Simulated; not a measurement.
## Rh3Ta (0 0 1) on silicon (0 0 1) (film strained to the substrate, faces as cut)

A periodic stack without vacuum, Rh3Ta (0 0 1) on silicon (0 0 1) (film strained to the substrate, faces as cut): substrate slab Si12, film Ta2Rh8, surface cells [[1, 0], [1, 1]] and [[0, 1], [-1, 0]], film strained by -0.6 and -0.6 %, faces Si/Si and Rh/Rh as cut (like faces can put a slab off its formula).

The start was prepared with a machine-learned potential, and the result is one local minimum, with the in-plane cell held and forces under 0.04 eV/Å; the film can end far from its bulk form.

Levels used, each named beside its values: PBE (plane waves to 420 eV, PAW); r2SCAN (plane waves to 500 eV, PAW). Geometries and values that name no level are of the first. No spin–orbit coupling; the runs are not spin-polarised; PBE gaps are too small against experiment. Its k-point mesh 8×8×1, Fermi–Dirac width 0.05 eV.

interface area: 15.0 Å²
period: 25.50 Å
gaps between the outermost planes at the two interfaces: 1.32 and 1.32 Å
Rh–Si contacts across the interfaces within 1.22 times the sum of covalent radii: 10, mean 2.43 Å
Si–Ta contacts across the interfaces within 1.22 times the sum of covalent radii: 2, mean 3.38 Å
hole barrier (PBE): 0.32 eV
electron barrier (PBE): 0.29 eV
hole barrier (r2SCAN on the PBE geometry): 0.38 eV
electron barrier (r2SCAN on the PBE geometry): 0.41 eV

```yaml
crystal:
  lattice:
    - [3.86792, 0.00005, 0.04900]
    - [-0.00032, 3.86751, 0.06997]
    - [-0.32448, 1.46622, 25.52537]
  atoms:
    - { symbol: Si, position: [0.97690, 0.17431, 0.07526] }
    - { symbol: Si, position: [0.47685, 0.19934, 0.02293] }
    - { symbol: Si, position: [0.47692, 0.62130, 0.18142] }
    - { symbol: Si, position: [0.97689, 0.64830, 0.12771] }
    - { symbol: Si, position: [0.97688, 0.06729, 0.28868] }
    - { symbol: Si, position: [0.47685, 0.09455, 0.23505] }
    - { symbol: Si, position: [0.47678, 0.51390, 0.39588] }
    - { symbol: Si, position: [0.97675, 0.54062, 0.34226] }
    - { symbol: Si, position: [0.97691, 0.96023, 0.50318] }
    - { symbol: Si, position: [0.47688, 0.98710, 0.44949] }
    - { symbol: Si, position: [0.47673, 0.40671, 0.60798] }
    - { symbol: Si, position: [0.97671, 0.43406, 0.55564] }
    - { symbol: Ta, position: [0.47678, 0.34080, 0.74046] }
    - { symbol: Rh, position: [0.97674, 0.38110, 0.65972] }
    - { symbol: Rh, position: [0.47674, 0.87911, 0.66373] }
    - { symbol: Rh, position: [0.97678, 0.84251, 0.73702] }
    - { symbol: Ta, position: [0.47681, 0.26592, 0.89044] }
    - { symbol: Rh, position: [0.97680, 0.30340, 0.81546] }
    - { symbol: Rh, position: [0.47679, 0.80340, 0.81543] }
    - { symbol: Rh, position: [0.97682, 0.76440, 0.89388] }
    - { symbol: Rh, position: [0.97682, 0.22575, 0.97119] }
    - { symbol: Rh, position: [0.47684, 0.72756, 0.96716] }
```
